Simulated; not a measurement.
GaN (R3m): band-edge transport data

Data:

```
CELL_PARAMETERS angstrom
     -0.09172     2.25472     2.25472
      2.25472    -0.09172     2.25472
      2.25472     2.25472    -0.09172
ATOMIC_POSITIONS crystal
  Ga 0.99742 0.99742 0.99742
  N  0.25258 0.25258 0.25258
```

These are PBE with spin-orbit coupling, rigid bands (plane waves, PAW) values and carry that method's errors. Condition of this run: biaxial stress in (111) of -16 GPa (compression positive) (the target of the relaxation). How the cell was made: cell and atoms relaxed with PBEsol, then loaded as said.

```json
{
 "band_gap": "1.05 eV",
 "electron conductivity mass (300 K, dilute)": "0.131 mₑ",
 "hole conductivity mass (300 K, dilute)": "0.56 mₑ",
 "effective density of states N_c (300 K)": "1.2e18 cm⁻³",
 "effective density of states N_v (300 K)": "2.2e19 cm⁻³",
 "density_of_states_mass_electrons": "0.129 mₑ",
 "density_of_states_mass_holes": "0.91 mₑ",
 "Seebeck coefficient, n-type 1e19 cm⁻³, 300 K": "-81 μV/K",
 "best n-type power factor at 300 K for τ = 10 fs (best axis; densities from 1e16 to 1e21 cm⁻³ tried, whether or not they can be reached)": "1.37 μW/(cm·K²) at 3e18 cm⁻³",
 "Seebeck coefficient, p-type 1e19 cm⁻³, 300 K": "300 μV/K"
}
```

Rigid bands; masses and Seebeck coefficients take one relaxation time τ for all states and one kind of carrier; polarons and phonon drag are left out. Geometry: cell and atoms relaxed with PBEsol.
